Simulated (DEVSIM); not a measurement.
System: TiN/SiO2/p-InP capacitor, at 300 K.

Layer 1 from the left is SiO2, thickness (nm) 9.80. Layer 2 from the left is InP, thickness (nm) 4400, Na (cm⁻³) 2e16.

Metal gate on the left, work function 4.7 eV. Fixed charge at the semiconductor interface 0 cm⁻² (in units of +e); interface traps 2.4e10 cm⁻² eV⁻¹, uniform in energy, neutral level at 0.5 of the gap above the valence band.

This is a model device: material constants are rounded textbook-type values typed into the input, and sizes, dopings and lifetimes were drawn at random. Values at 300 K.

SiO2: gap (eV) 9, affinity (eV) 0.9, permittivity 3.9. InP: gap (eV) 1.344, affinity (eV) 4.38, permittivity 12.5, Nc (cm⁻³) 5.7e17, Nv (cm⁻³) 1.1e19.

DEVSIM, 1D Poisson equation in equilibrium, Boltzmann statistics, complete ionisation; no quantum confinement or tunnelling. Metal contacts follow the ideal Schottky-Mott rule: no Fermi-level pinning, no interface dipoles.

Problem. What does the simulation give for the flat-band voltage, the threshold voltage (band bending 2φF), the minimum of the low-frequency capacitance?

Solution. flat-band voltage -0.87 V; threshold voltage (band bending 2φF) 0.49 V; minimum of the low-frequency capacitance 0.0424 μF/cm².
